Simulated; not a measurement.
Quick settings and what they miss: Ba2HfO4 (I4/mmm, 7 atoms in the cell)

Self-consistent single point.

```xyz
7
Lattice="-2.1196 2.1196 6.9060 2.1196 -2.1196 6.9060 2.1196 2.1196 -6.9060" Properties=species:S:1:pos:R:3 pbc="T T T"
Ba     0.0000     0.0000     4.8696
Ba     0.0000     0.0000     8.9424
Hf     0.0000     0.0000     0.0000
O      0.0000     2.1196     0.0000
O      2.1196     0.0000     0.0000
O      0.0000     0.0000     2.1355
O      0.0000     0.0000    11.6765
```

Method of the run: PBEsol, PAW files made with PBE (plane waves).

Base settings: basis.ecutwfc = 420 eV; kpoints.mp_grid.grid = 7 7 7; hamiltonian.xc = pbesol; hamiltonian.pseudopotentials = {kind: paw} (the program's default PAW files); scf.occupations.method = fixed.

Tight run (finer mesh or higher cutoff; not a proven limit): basis.ecutwfc: 420 eV → 590 eV; kpoints.mp_grid.grid: 7 7 7 → 10 10 10; scf.convergence.dr2_threshold: default (1e-07 eV) → 1e-09 eV. It gave top of the valence band (on the code's own zero) 8.92 eV; gap on the k-point mesh 3.38 eV; pressure -8.18 GPa; largest force (vector length) 0.198 eV/Å.

Quick runs, as changes from the base:
- A: the base itself
- B: basis.ecutwfc: 420 eV → 210 eV; kpoints.mp_grid.grid: 7 7 7 → 4 4 4; hamiltonian.xc: pbesol → lda [LDA (PW92)]
- C: basis.ecutwfc: 420 eV → 210 eV; kpoints.mp_grid.grid: 7 7 7 → 2 2 2; scf.occupations.method: fixed → cold; scf.occupations.width: default → 0.2 eV; scf.convergence.dr2_threshold: default (1e-07 eV) → 0.0001 eV
- D: basis.ecutwfc: 420 eV → 295 eV; kpoints.mp_grid.grid: 7 7 7 → 8 8 8
- E: basis.ecutwfc: 420 eV → 210 eV; kpoints.mp_grid.grid: 7 7 7 → 8 8 8; scf.occupations.method: fixed → cold; kpoints.mp_grid.shift: default → 0.5 0.5 0.5; scf.occupations.width: default → 0.272 eV
- F: basis.ecutwfc: 420 eV → 335 eV; kpoints.mp_grid.grid: 7 7 7 → 2 2 2
- G: kpoints.mp_grid.grid: 7 7 7 → 4 4 4; hamiltonian.xc: pbesol → b3lyp [B3LYP]
- H: kpoints.mp_grid.grid: 7 7 7 → 4 4 4; hamiltonian.xc: pbesol → hse06 [HSE06]

Dashes: energy of B, G, H, another energy zero; count of G, H, another kind of functional, whose work the count does not hold.

Gaps are read on each run's own mesh, which may miss the band edges.

† marks runs with another functional, U, potentials or spin treatment: their distance from the tight run is not a convergence error alone.

The count of work is k-points × plane waves × bands × iterations; it is no time. 

Pressures in the table are the program's without its Pulay estimate, at a fixed set of plane waves; the tight run's value above holds the estimate.

The starting cell comes from a database of computed structures (which also holds hypothetical and non-ambient phases and stackings), without a prior relaxation at this level. Its lattice was rescaled by a random factor within 2.5 % of one. Spin-orbit coupling is off. In the base run, with a pressure of about -8 GPa the cell is away from its equilibrium volume at this level.

```tsv
run	energy less tight (meV/atom)	pressure less tight (GPa)	largest miss in a force vector (eV/Å)	gap on the mesh less tight (eV)	count of work / tight
A	2.8	-0.28	0.002	0.011	0.20
B†	–	-110.15	0.232	-0.061	0.020
C	3232.7	-104.47	0.258	-0.030	0.0043
D	248.5	-14.41	0.074	-0.008	0.16
E	3091.9	-103.22	0.281	-0.147	0.078
F	122.7	-4.10	0.081	0.026	0.013
G†	–	4.54	0.192	1.943	–
H†	–	1.31	0.073	1.510	–
```

Among the runs at the tight run's level, the energy misses run from 2.8 to 3232.7 meV/atom.

Keys are those of the program.
